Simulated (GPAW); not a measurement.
## Input and output of a self-consistent single point for Ca2Pb (Fm-3m, 3 atoms in the cell) (GPAW)

Level of theory: LDA (Perdew-Wang 92), GPAW PAW datasets LDA (gpaw-data 1.0.1) (plane waves; GPAW).

The input file:

```python
from ase import Atoms
from ase.units import GPa
from gpaw import GPAW

atoms = Atoms(['Ca', 'Ca', 'Pb'],
              cell=[[0.000000, 3.820583, 3.820583],
                    [3.820583, 0.000000, 3.820583],
                    [3.820583, 3.820583, 0.000000]],
              positions=[[5.730875, 5.730875, 5.730875],
                         [1.910292, 1.910292, 1.910292],
                         [0.000000, 0.000000, 0.000000]],
              pbc=True)

calc = GPAW(mode={'name': 'pw', 'ecut': 550},
            xc='LDA',
            kpts=(3, 3, 3),
            occupations={'name': 'fermi-dirac', 'width': 0.0},
            nbands=-6,
            convergence={'density': 1e-05, 'energy': 1e-05, 'bands': -4},
            symmetry={'symmorphic': False, 'tolerance': 0.0005},
            maxiter=150)

atoms.calc = calc

energy = atoms.get_potential_energy()
print('Energy (eV):', round(energy, 6))
forces = atoms.get_forces()
print('Forces (eV/Ang):')
print(forces.round(5))
stress = atoms.get_stress()
print('Stress (GPa, Voigt):', (stress / GPa).round(4))
```

The program printed (abridged):

```
Input parameters:
  convergence: {bands: -4,
                density: 1e-05,
                energy: 1e-05}
  kpts: [3 3 3]
  maxiter: 150
  mode: {ecut: 550,
         name: pw}
  nbands: -6
  occupations: {name: fermi-dirac,
                width: 0.0}
  symmetry: {symmorphic: False,
             tolerance: 0.0005}

species:
  Ca:
    name: Calcium
    Z: 20.0
    valence: 10
    core: 10
    charge: 0.0
    file: Ca.LDA.gz

    # Using partial waves for Ca as LCAO basis

  Pb:
    name: Lead
    Z: 82.0
    valence: 14
    core: 68
    charge: 0.0
    file: Pb.LDA.gz

    # Using partial waves for Pb as LCAO basis

Reference energy: -603903.759340  # eV

Spin-paired calculation

Convergence criteria:
 Maximum [total energy] change in last 3 cyles: 1e-05 eV / valence electron
 Maximum integral of absolute [dens]ity change: 1e-05 electrons / valence electron
 Maximum integral of absolute [eigenst]ate change: 4e-08 eV^2 / valence electron
 Maximum number of scf [iter]ations: 150

Symmetries present (total): 48
Symmetries with fractional translations: 0
27 k-points: 3 x 3 x 3 Monkhorst-Pack grid
4 k-points in the irreducible part of the Brillouin zone
       k-points in crystal coordinates                weights
   0:     0.00000000    0.00000000    0.00000000          1/27
   1:     0.33333333    0.33333333   -0.33333333         12/27
   2:     0.33333333    0.33333333    0.00000000          6/27
   3:     0.33333333    0.33333333    0.33333333          8/27

Wave functions: Plane wave expansion
  Cutoff energy: 550.000 eV
  Number of coefficients (min, max): 3236, 3287
  Pulay-stress correction: 0.000000 eV/Ang^3 (de/decut=0.000000)

Occupation numbers: # Zero width

Eigensolver

Densities:
  Coarse grid: 30*30*30 grid
  Fine grid: 60*60*60 grid
  Total Charge: 0.000000

Density mixing:
  Method: separate
  Backend: pulay
  Linear mixing parameter: 0.05
  old densities: 5
  Damping of long wavelength oscillations: 50

Hamiltonian:
  XC and Coulomb potentials evaluated on a 60*60*60 grid
  External potential:
    NoExternalPotential

Number of atoms: 3
Number of atomic orbitals: 19
Number of bands in calculation: 23
Number of valence electrons: 34
Bands to converge: 19

Density initialized from atomic densities
  19 bands from LCAO basis set
  4 bands from random numbers

Atomic positions and initial magnetic moments

Positions:
   0 Ca     5.730875    5.730875    5.730875    ( 0.0000,  0.0000,  0.0000)
   1 Ca     1.910292    1.910292    1.910292    ( 0.0000,  0.0000,  0.0000)
   2 Pb     0.000000    0.000000    0.000000    ( 0.0000,  0.0000,  0.0000)

Unit cell:
           periodic     x           y           z      points  spacing
  1. axis:    yes    0.000000    3.820583    3.820583    30     0.1471
  2. axis:    yes    3.820583    0.000000    3.820583    30     0.1471
  3. axis:    yes    3.820583    3.820583    0.000000    30     0.1471

  Lengths:   5.403120   5.403120   5.403120
  Angles:   60.000000  60.000000  60.000000

Effective grid spacing dv^(1/3) = 0.1605

     iter     time        total  log10-change:
                         energy   eigst   dens
iter:   1 --:--:--   -10.757722   +0.72
iter:   2 --:--:--   -11.017177   +0.40  -1.24
iter:   3 --:--:--   -10.881345   -0.21  -1.27
iter:   4 --:--:--   -10.843982   -0.75  -1.43
iter:   5 --:--:--   -10.844988   -1.20  -1.86
iter:   6 --:--:--   -10.821480   -0.80  -1.92
iter:   7 --:--:--   -10.816942   -1.06  -2.65
iter:   8 --:--:--   -10.815355   -1.29  -2.53
iter:   9 --:--:--   -10.815778   -1.77  -3.23
iter:  10 --:--:--   -10.815297   -1.63  -3.06
iter:  11 --:--:--   -10.815210   -1.81  -3.18
iter:  12 --:--:--   -10.815264c  -2.07  -3.42
iter:  13 --:--:--   -10.815196c  -2.30  -3.69
iter:  14 --:--:--   -10.815173c  -2.45  -3.86
iter:  15 --:--:--   -10.815173c  -2.65  -4.13
iter:  16 --:--:--   -10.815176c  -2.84  -4.15
iter:  17 --:--:--   -10.815169c  -3.00  -4.18
iter:  18 --:--:--   -10.815170c  -3.12  -4.54
iter:  19 --:--:--   -10.815170c  -3.37  -4.80
iter:  20 --:--:--   -10.815169c  -3.58  -4.91
iter:  21 --:--:--   -10.815169c  -3.73  -5.00c
iter:  22 --:--:--   -10.815169c  -3.94  -5.01c
iter:  23 --:--:--   -10.815169c  -4.14  -5.06c
iter:  24 --:--:--   -10.815169c  -4.29  -5.32c
iter:  25 --:--:--   -10.815169c  -4.47  -5.51c
iter:  26 --:--:--   -10.815169c  -4.62  -5.58c
   [... 9 lines left out ...]
iter:  36 --:--:--   -10.815169c  -6.48  -6.45c
iter:  37 --:--:--   -10.815169c  -6.65  -6.22c
iter:  38 --:--:--   -10.815169c  -6.83  -6.59c
iter:  39 --:--:--   -10.815169c  -7.06  -6.49c
iter:  40 --:--:--   -10.815169c  -7.24  -7.41c
iter:  41 --:--:--   -10.815169c  -7.43c -7.63c

Converged after 41 iterations.

Dipole moment: (0.000007, 0.000007, 0.000007) |e|*Ang

Energy contributions relative to reference atoms: (reference = -603903.759340)

Kinetic:         -0.785962
Potential:       +5.747421
External:        +0.000000
XC:             -14.792576
Entropy (-ST):   +0.000000
Local:           -0.984052
SIC:             +0.000000
--------------------------
Free energy:    -10.815169
Extrapolated:   -10.815169

Showing only first 2 kpts
 Kpt  Band  Eigenvalues  Occupancy
  0    15      3.22362    2.00000
  0    16      3.22362    2.00000
  0    17      4.26656    0.00000
  0    18      5.23703    0.00000

  1    15      2.11133    2.00000
  1    16      3.40505    2.00000
  1    17      4.64081    0.00000
  1    18      5.81523    0.00000

Fermi level: 3.83581

Gap: 0.862 eV
Transition (v -> c):
  (s=0, k=1, n=16, [0.33, 0.33, -0.33]) -> (s=0, k=0, n=17, [0.00, 0.00, 0.00])
Direct/indirect transitions are different
Direct gap: 1.043 eV
Transition at: (s=0, k=0, n=16, [0.00, 0.00, 0.00])
Energy (eV): -10.815169

Forces in eV/Ang:
  0 Ca   -0.00000   -0.00000    0.00000
  1 Ca    0.00000   -0.00000   -0.00000
  2 Pb   -0.00000    0.00000   -0.00000

Stress tensor:
     0.017182     0.000000    -0.000000
     0.000000     0.017182    -0.000000
    -0.000000    -0.000000     0.017182
Stress (GPa, Voigt): [ 2.7529  2.7529  2.7529 -0.     -0.      0.    ]
```

The run converged in 41 iterations. GPAW prints stress with tension positive.

The starting cell comes from a database of computed structures (which also holds hypothetical and non-ambient phases and stackings), without a prior relaxation at this level. Its lattice was rescaled by up to half a per cent. This cubic antifluorite cell is a hypothetical phase: known Ca2Pb is orthorhombic. Spin-orbit coupling is off, though it is strong in Pb. The printed gaps are taken only over the 3 x 3 x 3 mesh, which misses the zone-boundary points X and L, so the true gap of this cell at this level can be smaller or closed.
